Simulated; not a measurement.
Worked example: self-consistent single point of Cd (P1, 4 atoms in the cell) in the unnamed code.

Method: PBE, harder PAW files (source: dft) (plane waves; the unnamed code).

```xyz
4
Lattice="3.1422 0.0000 0.0000 -1.5711 2.7212 0.0000 0.0000 0.0000 10.1100" Properties=species:S:1:pos:R:3 pbc="T T T"
Cd    -0.0201    -0.0078    -0.0412
Cd     0.0218    -0.0106     5.0677
Cd    -0.0155     1.8627     2.5293
Cd     1.5849     0.8768     7.6092
```

Reference input (self-consistent single point, DFT, PBE, plane waves, harder PAW files (source: dft)): basis.ecutwfc = 520 eV; kpoints.mp_grid.grid = 11 11 3; hamiltonian.xc = pbe; hamiltonian.pseudopotentials = {kind: paw, source: dft}; scf.occupations.method = fermi_dirac; scf.occupations.width = 0.136 eV. This run's input differs from it in these lines:

Unnamed-code input:
```diff
@@ -14,3 +14,3 @@
 kpoints:
-  mp_grid: { grid: [11, 11, 3] }
+  mp_grid: { grid: [7, 7, 2] }
 hamiltonian:
```

The program printed (abridged):

```
SCF iter   1: F=—  HF=-33023.808550 eV  |F-HF|=—  |Δ(HF+E_count)|=         —  Δρ=2.88e-2  dr2=8.44e-1  ethr=3.10e-3  ⟨swp⟩=5.6  Hψ=7581  notcnv=0  defer=12
all-band conjugate gradients solve this SCF's bands
preconditioner: auto → Kerker (q_TF=auto, 2.693 Å⁻¹)
SCF iter   2: F=—  HF=-33023.651649 eV  |F-HF|=—  |Δ(HF+E_count)|=   1.57e-1  Δρ=1.49e-2  dr2=2.46e-1  ethr=1.06e-3  ⟨swp⟩=2.0  Hψ=3165  notcnv=0  defer=72
   [... lines left out ...]
SCF iter   6: F=—  HF=-33023.600932 eV  |F-HF|=—  |Δ(HF+E_count)|=   8.34e-6  Δρ=9.20e-5  dr2=1.23e-5  ethr=1.43e-7  ⟨swp⟩=2.0  Hψ=3582  notcnv=0  defer=72
SCF iter   7: F=—  HF=-33023.600932 eV  |F-HF|=—  |Δ(HF+E_count)|=   3.51e-7  Δρ=1.68e-5  dr2=1.20e-6  ethr=1.54e-8  ⟨swp⟩=2.6  Hψ=3566  notcnv=0  defer=72
SCF iter   8: F=—  HF=-33023.600932 eV  |F-HF|=—  |Δ(HF+E_count)|=   9.37e-8  Δρ=8.73e-6  dr2=1.24e-7  ethr=1.50e-9  ⟨swp⟩=1.2  Hψ=2388  notcnv=0  defer=72
SCF iter   9: F=-33023.600932 eV  HF=-33023.600932 eV  |F-HF|=2.41e-8  |Δ(HF+E_count)|=   1.70e-8  Δρ=3.05e-6  dr2=3.09e-8  ethr=1.25e-10  ⟨swp⟩=7.5  Hψ=8328  notcnv=0
SCF 1 converged in 9 iterations: F = -33023.600932 eV  dr2 = 3.09e-8
Free energy (F): -33023.600932 eV
Internal energy: -33023.521121 eV  (E = F + TS)
E sigma→0 (E₀):  -33023.561027 eV
Entropy (-TS):   -0.079811 eV (-19.953 meV/atom)
Fermi energy:    14.600848 eV
--- Forces (eV/Å), atoms counted from 1 ---
  atom   1  Cd     0.01273901     0.00279851     0.23516659
  atom   2  Cd    -0.01190794     0.00883902     0.00539623
  atom   3  Cd     0.00793117    -0.02106264    -0.05962287
  atom   4  Cd    -0.00876231     0.00942506    -0.18094021
--- Stress (GPa, compression-positive) ---
        1.117002       0.035664       0.011010
        0.035664       1.347034       0.000873
        0.011010       0.000873       6.268115
  P = ⅓ Tr σ = 2.9107 GPa (29.107 kbar)
  The stress holds the Pulay correction. Without it, at fixed plane waves, as pw.x and ABINIT print it: P = 2.9083 GPa
```

The run converged in 9 iterations. Against the reference run the free energy falls by 10.4 meV/atom, the pressure goes from 2.42 to 2.91 GPa and the largest force goes from 0.205 to 0.236 eV/Å.

The starting cell was generated: these elements placed on a structure prototype, without a prior relaxation; it need not be a known phase or ordering of this composition. Its atoms were displaced at random from the sites of space group no. 194. The unnamed code's pressure includes its estimate of the finite-basis (Pulay) stress.
